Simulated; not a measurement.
**Effect of uniaxial stress, 2 GPa tension along x on SnS2**

The reference is SnS2 in the CdI2 type structure (space group P-3m1, No. 164; a = 3.661 Å, c = 5.964 Å; layered, stacked along the Cartesian z axis). Axes: x lies along a and z along c of the hexagonal cell.

One thing is altered: uniaxial stress, 2 GPa tension along x; all other stress components relax to zero.

Computed with r2SCAN+rVV10, no spin-orbit coupling. Settings: 10×10×6 k-points, 0.05 eV Fermi–Dirac smearing.

```json
[
 {"quantity": "volume per atom", "base": "23.07 Å³", "changed": "23.25 Å³", "shift": "+0.174 Å³"},
 {"quantity": "space group", "base": "P-3m1 (No. 164)", "changed": "C2/m (No. 12)", "shift": "–"},
 {"quantity": "shortest interatomic distance", "base": "2.571 Å", "changed": "2.560 Å", "shift": "-0.011 Å"},
 {"quantity": "energy relative to the base (free energy F)", "base": "0 meV/atom", "changed": "+2.5 meV/atom", "shift": "+2.5 meV/atom"},
 {"quantity": "band gap", "base": "1.76 eV", "changed": "1.58 eV", "shift": "-0.18 eV"},
 {"quantity": "gap character", "base": "–", "changed": "indirect, Γ–C (20 % along) → k = (0, -1/2, 1/3) in the run's primitive reciprocal basis", "shift": "–"},
 {"quantity": "smallest direct gap", "base": "2.23 eV", "changed": "2.18 eV", "shift": "-0.05 eV"},
 {"quantity": "electron mass", "base": "–", "changed": "0.25 mₑ along x, 0.75 mₑ along y, 1.1 mₑ along z (off the special points)", "shift": "–"},
 {"quantity": "strain response (xx, yy, zz)", "base": "–", "changed": "(+1.73, −0.43, −0.53) %", "shift": "–"},
 {"quantity": "secant Young's modulus along x", "base": "–", "changed": "110 GPa", "shift": "–"},
 {"quantity": "mean lateral Poisson ratio", "base": "–", "changed": "0.28", "shift": "–"}
]
```

Final structure:

```
CELL_PARAMETERS angstrom
      3.72430     0.00000     0.00000
     -1.86215     3.15682     0.00226
      0.00000     0.00425     5.93228
ATOMIC_POSITIONS crystal
  Sn 0.00000 0.00000 0.00000
  S  0.33319 0.66639 0.24549
  S  0.66681 0.33361 0.75451
```

Cost of the whole job for the changed cell (relaxation, final SCF and bands): very roughly 4 core-minutes.

Masses are band curvatures over ±0.01 Å⁻¹ around the edge. Stability under load was not tested beyond the relaxation. k-point labels follow each cell's own Brillouin zone.
